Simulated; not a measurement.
Consider CsHS (space group I4/m, No. 87; a = 8.291 Å, c = 9.177 Å; a cell from a computed database, its experimental status unchecked). Axes: x, y, z lie along a, b, c of the conventional cell.

Modification: tensor shear ε_xz = −3.06 % (engineering shear γ = -0.0612), atoms relaxed at fixed cell.

Method: r2SCAN, PAW, 500 eV (no SOC).

Give the band edges at the high-symmetry points of the new zone, measured from its valence-band maximum.


| point | valence edge (eV) | conduction edge (eV) |
|---|---|---|
| Γ | 0.00 | 3.90 |
| X | -0.27 | 4.81 |
| Y | -0.26 | 4.82 |
| Z | -0.21 | 4.71 |
| R | -0.33 | 4.95 |
| T | -0.19 | 5.28 |
| U | -0.19 | 5.29 |
| V | -0.34 | 5.08 |

The gap is 3.90 eV, direct at Γ.

The cells carry an imposed strain or load. No phonon test of stability was made. Labels are those of the standard path for the cell's own space group.
